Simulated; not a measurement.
**InP: response to strain and stress**

Start from InP in the zinc blende structure (space group F-43m, No. 216).

```yaml
crystal:
  lattice:
    - [0.00000, 2.97977, 2.97977]
    - [2.97977, 0.00000, 2.97977]
    - [2.97977, 2.97977, 0.00000]
  atoms:
    - { symbol: P, position: [0.75000, 0.75000, 0.75000] }
    - { symbol: In, position: [0.00000, 0.00000, 0.00000] }
```

Cartesian axes are those of the cell as printed.

Atoms relax in every strained cell; under biaxial strain the out-of-plane vector relaxes, under stress the whole cell.

The values are results of PBE, scalar-relativistic without spin-orbit coupling, not measurements.

Notes on the quantities. electron mass: principal values; energy relative to the base: free energy F.

```json
[
 {"change": "base", "band gap": "0.44 eV", "electron mass": "0.037 mₑ", "pressure": "0.00 GPa", "energy relative to the base": "0 meV/atom"},
 {"change": "biaxial strain −2.22 %, plane normal [001]", "band gap": "0.48 eV", "electron mass": "0.040, 0.040, 0.052 mₑ", "pressure": "1.34 GPa", "energy relative to the base": "+7.2 meV/atom"},
 {"change": "biaxial strain −1.22 %, plane normal [001]", "band gap": "0.46 eV", "electron mass": "0.039, 0.039, 0.046 mₑ", "pressure": "0.71 GPa", "energy relative to the base": "+2.1 meV/atom"},
 {"change": "biaxial strain −1.70 %, plane normal [111]", "band gap": "0.50 eV", "electron mass": "0.045, 0.045, 0.047 mₑ", "pressure": "1.54 GPa", "energy relative to the base": "+6.3 meV/atom"},
 {"change": "isotropic strain −2.32 %", "band gap": "0.83 eV", "electron mass": "0.064 mₑ", "pressure": "4.94 GPa", "energy relative to the base": "+26 meV/atom"},
 {"change": "isotropic strain +0.69 %", "band gap": "0.33 eV", "electron mass": "0.028 mₑ", "pressure": "-1.17 GPa", "energy relative to the base": "+2.1 meV/atom"},
 {"change": "uniaxial strain ε_yy = +4.13 %", "band gap": "0.15 eV", "electron mass": "–", "pressure": "-2.21 GPa", "energy relative to the base": "+12 meV/atom"},
 {"change": "tensor shear ε_yz = −0.50 %", "band gap": "0.41 eV", "electron mass": "–", "pressure": "0.00 GPa", "energy relative to the base": "+0.3 meV/atom"},
 {"change": "tensor shear ε_xy = −1.59 %", "band gap": "[?]", "electron mass": "[?]", "pressure": "0.01 GPa", "energy relative to the base": "[?]"},
 {"change": "tensor shear ε_xz = +1.42 %", "band gap": "0.35 eV", "electron mass": "0.033, 0.037, 0.039 mₑ", "pressure": "0.01 GPa", "energy relative to the base": "+2.8 meV/atom"}
]
```

### Question
What belongs in the blanks?

### Answer

- tensor shear ε_xy = −1.59 %, band gap: 0.34 eV
- tensor shear ε_xy = −1.59 %, electron mass: 0.033, 0.037, 0.039 mₑ
- tensor shear ε_xy = −1.59 %, energy relative to the base: +3.5 meV/atom

Effective masses come from finite differences of ±0.01 Å⁻¹. Relaxations keep the symmetry of their start, so a distortion to a lower symmetry or another phase is not found. A zero or small gap at this level can be the functional's error rather than a property of the material.
